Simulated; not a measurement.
A self-consistent single point of WSi2 (P1, 3 atoms in the cell) with the unnamed code.

Method of the run: PBE (plane waves, PAW; the unnamed code).

The change in words: lattice scaled by 0.985; basis.ecutwfc: 420 eV → 250 eV. Reference geometry:
```
WSi2
1.0
   -1.60500     1.60500     3.91500
    1.60500    -1.60500     3.91500
    1.60500     1.60500    -3.91500
Si W
2 1
Cartesian
  0.08297   0.03354   5.15091
 -0.13125  -0.05779   2.72008
  0.04828   0.02425  -0.04099
```

Reference input (self-consistent single point, DFT, PBE, plane waves, default PAW files): basis.ecutwfc = 420 eV; kpoints.mp_grid.grid = 8 8 10; hamiltonian.xc = pbe; hamiltonian.pseudopotentials = {kind: paw} (the program's default PAW files); scf.occupations.method = methfessel_paxton; scf.occupations.width = 0.1 eV. This run's input differs from it in these lines:

Unnamed-code input:
```diff
@@ -3,5 +3,5 @@
   lattice:
-    - [-1.60500000, 1.60500000, 3.91500000]
-    - [1.60500000, -1.60500000, 3.91500000]
-    - [1.60500000, 1.60500000, -3.91500000]
+    - [-1.58092500, 1.58092500, 3.85627500]
+    - [1.58092500, -1.58092500, 3.85627500]
+    - [1.58092500, 1.58092500, -3.85627500]
   atoms:
@@ -11,3 +11,3 @@
 basis:
-  ecutwfc: 420.0
+  ecutwfc: 250.0
 kpoints:
```

Log, with long lists cut:

```
SCF iter   1: F=—  HF=-11656.226578 eV  |F-HF|=—  |Δ(HF+E_count)|=         —  Δρ=1.37e-2  dr2=2.85e-2  ethr=1.77e-3  ⟨swp⟩=5.0  Hψ=27539  notcnv=0
all-band conjugate gradients solve this SCF's bands
preconditioner: auto → Kerker (q_TF=auto, 2.485 Å⁻¹)
SCF iter   2: F=—  HF=-11656.220298 eV  |F-HF|=—  |Δ(HF+E_count)|=   6.28e-3  S|Δr|=    0.00e0  Δρ=7.29e-3  dr2=6.82e-3  ethr=1.30e-4  ⟨swp⟩=1.1  Hψ=7715  notcnv=0
SCF iter   3: F=—  HF=-11656.218424 eV  |F-HF|=—  |Δ(HF+E_count)|=   1.87e-3  S|Δr|=    0.00e0  Δρ=8.61e-4  dr2=1.47e-4  ethr=3.10e-5  ⟨swp⟩=2.3  Hψ=6733  notcnv=0
SCF iter   4: F=—  HF=-11656.218399 eV  |F-HF|=—  |Δ(HF+E_count)|=   2.48e-5  S|Δr|=    0.00e0  Δρ=1.49e-4  dr2=9.52e-6  ethr=6.69e-7  ⟨swp⟩=2.6  Hψ=8621  notcnv=0
SCF iter   5: F=—  HF=-11656.218290 eV  |F-HF|=—  |Δ(HF+E_count)|=   1.09e-4  S|Δr|=    0.00e0  Δρ=2.26e-5  dr2=3.17e-7  ethr=4.33e-8  ⟨swp⟩=2.3  Hψ=7348  notcnv=0
SCF iter   6: F=-11656.218290 eV  HF=-11656.218290 eV  |F-HF|=2.58e-9  |Δ(HF+E_count)|=   5.64e-8  S|Δr|=    0.00e0  Δρ=3.89e-6  dr2=5.98e-9  ethr=4.55e-10  ⟨swp⟩=4.8  Hψ=18486  notcnv=0
SCF 1 converged in 6 iterations: F = -11656.218290 eV  dr2 = 5.98e-9
Stability not checked (fill_not_monotonic)
Free energy (F): -11656.218290 eV
Internal energy: -11656.218235 eV  (E = F + TS)
E sigma→0 (E₀):  -11656.218276 eV
Entropy (-TS):   -0.000055 eV (-0.018 meV/atom)
Fermi energy:    17.569699 eV
--- Forces (eV/Å), atoms counted from 1 ---
  atom   1  Si    -0.73648190    -0.30753115     1.48319567
  atom   2  Si     2.15878335     1.08555002    -2.86755689
  atom   3  W     -1.42231045    -0.77802357     1.38436921
--- Stress (GPa, compression-positive) ---
       20.601173       3.140150      -4.755769
        3.140150      22.579667      -2.287963
       -4.755769      -2.287963      24.611153
  P = ⅓ Tr σ = 22.5973 GPa (225.973 kbar)
  The stress holds the Pulay correction. Without it, at fixed plane waves, as pw.x and ABINIT print it: P = 4.9692 GPa
```

The run converged in 6 iterations. Against the reference run the free energy goes up by 281 meV/atom, the pressure goes from 9.69 to 22.60 GPa and the largest force goes from 3.247 to 3.750 eV/Å.

The starting cell has typed, rounded lattice constants, without a prior relaxation at this level. Its atoms were displaced at random from the sites of space group no. 139. For this run, on top of that: lattice scaled by 0.985. Spin polarisation is off. Forces in this geometry exceed 1 eV/Å. The unnamed code's pressure includes its estimate of the finite-basis (Pulay) stress. Without the estimate this run gives 4.97 GPa. The cutoff lies below the one recommended for these files.
